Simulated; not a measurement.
# Response to strain in BAs

Start from BAs in the zinc blende structure (space group F-43m, No. 216).

```
BAs
1.0
    0.00000     2.38393     2.38393
    2.38393     0.00000     2.38393
    2.38393     2.38393     0.00000
As B
1 1
Direct
  0.75000   0.75000   0.75000
  0.00000   0.00000   0.00000
```

Cartesian axes are those of the cell as printed.

Strains are applied to the cell and any free atomic positions relax; under biaxial strain the out-of-plane vector relaxes too.

Level of theory: Kohn–Sham DFT with the PBEsol functional, run with PAW and 420 eV plane waves, no spin-orbit coupling.

```json
[
 {"change": "base", "smallest direct gap": "3.25 eV", "gap character": "indirect, Γ → Γ–X (82 % along)", "shortest interatomic distance": "206.5 pm"},
 {"change": "biaxial strain −1.08 %, plane normal [001], relaxed out of plane", "smallest direct gap": "3.18 eV", "gap character": "indirect, Γ → Γ–X (78 % along)", "shortest interatomic distance": "205.4 pm"},
 {"change": "biaxial strain −0.28 %, plane normal [111], relaxed out of plane", "smallest direct gap": "3.21 eV", "gap character": "indirect, Γ → F–Γ (18 % along)", "shortest interatomic distance": "206.0 pm"},
 {"change": "biaxial strain +2.29 %, plane normal [111], relaxed out of plane", "smallest direct gap": "2.94 eV", "gap character": "indirect, Γ → F–Γ (18 % along)", "shortest interatomic distance": "206.7 pm"},
 {"change": "biaxial strain +2.99 %, plane normal [111], relaxed out of plane", "smallest direct gap": "2.87 eV", "gap character": "indirect, Γ → k = (0, 0.417, -0.417) in the run's primitive reciprocal basis", "shortest interatomic distance": "206.8 pm"},
 {"change": "isotropic strain −0.55 %", "smallest direct gap": "3.27 eV", "gap character": "indirect, Γ → Γ–X (82 % along)", "shortest interatomic distance": "205.3 pm"},
 {"change": "isotropic strain +1.80 %", "smallest direct gap": "3.19 eV", "gap character": "indirect, Γ → Γ–X (82 % along)", "shortest interatomic distance": "210.2 pm"},
 {"change": "uniaxial strain ε_yy = +0.87 %", "smallest direct gap": "3.19 eV", "gap character": "indirect, Γ → Γ–X (82 % along)", "shortest interatomic distance": "207.1 pm"},
 {"change": "tensor shear ε_xy = −3.58 %", "smallest direct gap": "2.40 eV", "gap character": "indirect, Γ → X", "shortest interatomic distance": "203.5 pm"},
 {"change": "tensor shear ε_yz = −1.42 %", "smallest direct gap": "2.91 eV", "gap character": "indirect, Γ → k = (0, 0.417, 0.417) in the run's primitive reciprocal basis", "shortest interatomic distance": "205.3 pm"}
]
```

No phonon test of stability was made. k-point labels follow each cell's own Brillouin zone.
